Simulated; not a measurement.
## ZnCu2SnSe4: point defects

Base system: a 24-atom supercell of ZnCu2SnSe4 (space group I-4, No. 82; a = 5.6585 Å, c = 11.3185 Å) at its relaxed geometry.

One neutral defect a cell, atoms relaxed at fixed cell.

Level of theory: PBEsol (plane waves to 420 eV, PAW, no spin-orbit coupling), earlier PAW set.

| case | largest displacement of a host atom from its site in the perfect cell | pressure |
|---|---|---|
| perfect supercell | – | 0.0 GPa |
| Sn vacancy, symmetric start | 0.26 Å | -2.3 GPa |
| Se on a Sn site (antisite) | 0.05 Å | -0.2 GPa |
| Sn on a Zn site (antisite), symmetric start | 0.51 Å | 2.5 GPa |

In so small a cell the defect repeats every few ångströms: this is an ordered compound, not a dilute defect. The mesh was chosen for an insulator and is coarse for the gapless case. Defects with a symmetric start kept the site's symmetry and may sit on a saddle; the others started slightly shaken. All final runs are without spin polarisation.

The program is a quantum-chemistry and plane-wave code.
